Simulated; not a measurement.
Starting structure for CF2 on the 1x1 (110) surface of bcc Ta, one in a 2x2 cell, started at the site 'hollow Ta-Ta-Ta'.

```xyz
19
Lattice="5.7487 0.0000 0.0000 -1.9162 5.4200 0.0000 0.0000 0.0000 26.5000" Properties=species:S:1:pos:R:3 pbc="T T T"
Ta     0.9581     1.3550     9.8356
Ta     0.0000     4.0650     9.8356
Ta     3.8325     1.3550     9.8356
Ta     2.8744     4.0650     9.8356
Ta     0.0000     0.0000    12.0695
Ta    -0.9581     2.7100    12.0695
Ta     2.8744     0.0000    12.0695
Ta     1.9162     2.7100    12.0695
Ta     0.9581     1.3550    14.4305
Ta     0.0000     4.0650    14.4305
Ta     3.8325     1.3550    14.4305
Ta     2.8744     4.0650    14.4305
Ta     0.0000     0.0000    16.6644
Ta    -0.9581     2.7100    16.6644
Ta     2.8744     0.0000    16.6644
Ta     1.9162     2.7100    16.6644
C      0.4791     1.6937    18.4444
F      1.5391     1.6937    19.2444
F     -0.5809     1.6937    19.2444
```

Calculation: PBE (plane waves to 420 eV, PAW).

Model: 19-atom slab, 6.8 Å thick at the start under the adsorbate (thin: gaps and levels are the slab's own), 5x5x1 mesh, Fermi-Dirac 0.1 eV, dipole correction, 8 atoms held, the rest relaxed; no symmetry held; no spin, no spin-orbit, no U, no dispersion correction. Held atoms (counted from 1): 1, 2, 3, 4, 5, 6, 7, 8.

**Question.** Which atoms move most when this structure relaxes, how far, and what energy is gained?

**Answer.** the energy falls by 3.17 eV; the adsorbate came apart. At the end it is bonded to 5 Ta. In PBE it is, or lies within 0.03 eV of, the lowest of the starts that converged. Moves over a fifth of the largest (Å, atoms counted from 1):

| atom | Δx | Δy | Δz |
|---|---|---|---|
| F18 | 1.85 | 0.06 | -1.13 |
| F19 | 1.32 | -0.30 | 0.04 |
| C17 | 0.21 | -0.27 | -0.54 |

Path of the relaxation:

```json
[
 {"step": "1", "E − E_final (eV)": "3.165", "largest force component (eV/Å)": "3.194"},
 {"step": "4", "E − E_final (eV)": "2.557", "largest force component (eV/Å)": "0.494"},
 {"step": "6", "E − E_final (eV)": "2.526", "largest force component (eV/Å)": "0.401"},
 {"step": "9", "E − E_final (eV)": "1.752", "largest force component (eV/Å)": "2.207"},
 {"step": "12", "E − E_final (eV)": "0.704", "largest force component (eV/Å)": "0.859"},
 {"step": "15", "E − E_final (eV)": "0.114", "largest force component (eV/Å)": "0.325"},
 {"step": "17", "E − E_final (eV)": "0.007", "largest force component (eV/Å)": "0.200"},
 {"step": "21", "E − E_final (eV)": "0.000", "largest force component (eV/Å)": "0.008"}
]
```
